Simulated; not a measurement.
Consider TiO2 in the anatase structure (space group I4_1/amd, No. 141).

```cif
data_O4Ti2
_chemical_formula_sum 'Ti2 O4'
_space_group_name_H-M_alt 'P 1'
_space_group_IT_number 1
_cell_length_a 5.46957
_cell_length_b 5.46957
_cell_length_c 5.46957
_cell_angle_alpha 139.684
_cell_angle_beta 139.684
_cell_angle_gamma 58.333
loop_
_space_group_symop_operation_xyz
  'x, y, z'
loop_
_atom_site_label
_atom_site_type_symbol
_atom_site_fract_x
_atom_site_fract_y
_atom_site_fract_z
_atom_site_occupancy
Ti1 Ti 0.75000 0.25000 0.50000 1
Ti2 Ti 0.00000 0.00000 0.00000 1
O1 O 0.95752 0.45752 0.50000 1
O2 O 0.79248 0.79248 0.00000 1
O3 O 0.54248 0.04248 0.50000 1
O4 O 0.20752 0.20752 0.00000 1
```

Levels (PAW): PBEsol (420 eV, no SOC); r2SCAN (500 eV, no spin-orbit coupling); HSE06 (420 eV, without spin-orbit coupling).

One geometry, relaxed with PBEsol, under each level:

```tsv
level	band gap	lowest conduction level above the VBM at special points	pressure
PBEsol	2.11 eV	Γ 2.11 eV; M 2.47 eV; S₀ 3.25 eV; S 3.25 eV	0.00 GPa
r2SCAN	2.54 eV	Γ 2.54 eV; M 2.89 eV; S₀ 3.66 eV; S 3.66 eV	1.64 GPa
HSE06	[?]	[?]	–
```

Task: Give the withheld HSE06 results.

Result: 
- HSE06, band gap: 3.65 eV
- HSE06, lowest conduction level above the VBM at special points: Γ 3.65 eV; M 4.06 eV; S₀ 4.87 eV

Single points use the geometry relaxed with PBEsol. Their cutoffs differ, which shifts pressures a little. HSE06 was sampled on its mesh, a few special points and the semilocal edge points, so its gap is an upper bound. No phonon test of stability was made. The base started in C2/c and relaxed to I4_1/amd at this level. All final runs are without spin polarisation.
